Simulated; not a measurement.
Start from CdSe in the wurtzite structure (space group P6_3mc, No. 186).

```yaml
crystal:
  lattice:
    - [4.38272, 0.00000, 0.00000]
    - [-2.19136, 3.79554, 0.00000]
    - [0.00000, 0.00000, 7.15447]
  atoms:
    - { symbol: Cd, position: [0.66667, 0.33333, 0.00047] }
    - { symbol: Cd, position: [0.33333, 0.66667, 0.50047] }
    - { symbol: Se, position: [0.66667, 0.33333, 0.62473] }
    - { symbol: Se, position: [0.33333, 0.66667, 0.12473] }
```

Level of theory: DFT with PBE, PAW potentials and a 420 eV plane-wave cutoff, scalar-relativistic without spin-orbit coupling.

Before the change:

The gap between the host's bands is 0.54 eV. The gap character comes out as direct at Γ.

Now apply this change: 0.595 holes added to each cell, a density of 5.0×10^21 cm⁻³, with a uniform compensating background at fixed cell and a 300 K Fermi–Dirac width.

What does the calculation give for the gap between the host's bands, largest internal atomic displacement, Fermi level from band edge and gap character after the change?

The gap between the host's bands increases by 0.21 eV, from 0.54 eV to 0.75 eV; the largest internal atomic displacement is 0.003 Å; the Fermi level relative to the doped band's edge (positive inside the band; to 0.05 eV) is +0.45 eV; the gap character is still direct at Γ.

Carriers are added with a uniform compensating background; total energy and stress of such cells depend on the potential's zero and are not compared. Relaxations keep the symmetry of their start, so a distortion to a lower symmetry or another phase is not found.
